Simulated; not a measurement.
## Rh2Ge under a change: uniaxial strain ε_yy = −3.11 %

Start from Rh2Ge (space group Pnma, No. 62; a = 5.515 Å, b = 4.052 Å, c = 7.653 Å). Axes: x, y, z lie along a, b, c of the conventional cell.

One thing is altered: the cell is compressed by 3.11 % along y with no lateral relaxation, atoms relaxed at fixed cell.

Computed with PBE (PAW; 420 eV plane waves; no spin-orbit coupling), earlier PAW set. k-mesh 7×9×5 (Γ-centred); smearing 0.05 eV (Fermi–Dirac).

* **Volume per atom**: 13.81 Å³ (base 14.25 Å³)
* **Shortest interatomic distance**: 2.475 Å (base 2.496 Å)
* **Energy relative to the base (free energy F)**: +14 meV/atom
* **Pressure (mean of the normal stresses, compression positive)**: 7.5 GPa (base 0.0 GPa)
* **Band gap**: zero (base zero)
* **Largest internal atomic displacement**: 0.021 Å
* **Stress (xx, yy, zz, yz, xz, xy; compression positive)**: (5.5, 10.9, 6.1, 0.0, 0.0, 0.0) GPa (rough)

Cost of the whole job for the changed cell (relaxation, final SCF and bands): around 3 core-minutes (rough).

Without a gap, meshes like the base's 7×9×5 leave anisotropic stresses uncertain by several tenths of a GPa, and small strain energies with them. Stability against distortions was not tested. The final runs are not spin-polarised. A zero or small gap of Rh2Ge can be the functional's error rather than a property of the material.
